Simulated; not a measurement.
Troubleshooting the program: a failed run on MnIn2Se2S2 (R3m, 7 atoms in the cell). The aim is a self-consistent single point with DFT, LDA (PW92), plane waves, PAW files made with PBE.

Cell that was meant: a = 12.6576 Å, b = 12.6576 Å, c = 12.6576 Å, α = 18.43°, β = 18.43°, γ = 18.43°.

Part of the input:

Input:
```yaml
  mp_grid: { grid: [5, 5, 5], shift: [0.5, 0.5, 0.5] }
hamiltonian:
  xc: lda
  pseudopotentials: { paw: { folder: ./paw }, kind: paw_fr }
magnetization:
  spin_polarized: true
  spin_orbit: true
scf:
  occupations: { method: gaussian, width: 0.136 }
output:
```

Output, abridged:

```
Error: inconsistent input (magnetization.spin_orbit, magnetization.noncollinear): true requires noncollinear: true — spin–orbit coupling acts on 2-spinor wavefunctions; set both flags
```

Problem. From the messages shown, name the fault and mend the input.

Solution. The fault is spin-orbit coupling without the non-collinear switch. Spin-orbit coupling mixes the two spin components, so the orbitals must be spinors. To fix it, switch non-collinear spin on with it, or drop the coupling. The program stopped before any SCF iteration.

The sound input it was made from differs as follows (other fixes are possible):
```diff
-  pseudopotentials: { paw: { folder: ./paw }, kind: paw_fr }
+  pseudopotentials: { paw: { folder: ./paw }, kind: paw }
-  spin_orbit: true
```

With that input, the run converged in 17 iterations: free energy E − TS (on the zero of these files) -27263.7418 eV; Fermi level (on the code's own zero) 7.39 eV; pressure -3.46 GPa; largest force (vector length) 0.249 eV/Å; size of the cell's spin moment 4.84 μB (DFT, LDA (PW92), plane waves, PAW files made with PBE).

On the sound input: the starting cell comes from a database of computed structures (which also holds hypothetical and non-ambient phases and stackings), without a prior relaxation at this level. With one magnetic atom in the cell only a parallel order is possible. With a pressure of about -3 GPa the cell is away from its equilibrium volume at this level. The program's pressure includes its estimate of the finite-basis (Pulay) stress.
